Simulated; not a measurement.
GaP (R3m), PBE with spin-orbit coupling, rigid bands run with an electronic-structure code: Condition of this run: biaxial stress in (111) of 2.8 GPa (compression positive) (the target of the relaxation). band gap 1.44 eV, N_c = 4.93e19 cm⁻³ and N_v = 1.19e19 cm⁻³ at 300 K, direction-averaged conductivity masses of 0.357 mₑ (electrons) and 0.425 mₑ (holes). Take k_BT = 0.02585 eV.

**Question.** Find the intrinsic carrier density and the intrinsic Fermi level.

**Answer.** n_i = √(N_c N_v) exp(−E_g/2k_BT) = 2.42e19 × exp(−27.85) = 1.9e7 cm⁻³. The level lies (k_BT/2) ln(N_v/N_c) = -18 meV from mid-gap (positive towards the conduction band). Each 0.1 eV added to the gap lowers n_i by a factor of 6.9.

**Question.** What thermal injection velocity √(2k_BT/πm) limits a ballistic channel?

**Answer.** 9.00e6 cm/s for electrons and 8.25e6 cm/s for holes, a ratio of √(m_h/m_e) = 1.09, for dilute carriers and the direction-averaged masses. Under this stress the masses along [111] and in the (111) plane differ, most of all for holes, which are heavy along [111] and lighter than the electrons in the plane, so a real channel's velocities depend on its direction.

**Question.** What built-in voltage has an abrupt junction with N_A = 1e17 and N_D = 1e17 cm⁻³, all dopants ionised?

**Answer.** V_bi = E_g/e − (k_BT/e) ln(N_c N_v/(N_A N_D)) = 1.44 − 0.02585 × 10.98 = 1.16 V. It follows the computed gap one for one.

Rigid, parabolic bands with the computed gap, which PBE underestimates, so the real n_i is far lower and V_bi higher; masses take one relaxation time for all states. Geometry: cell and atoms relaxed with PBEsol.
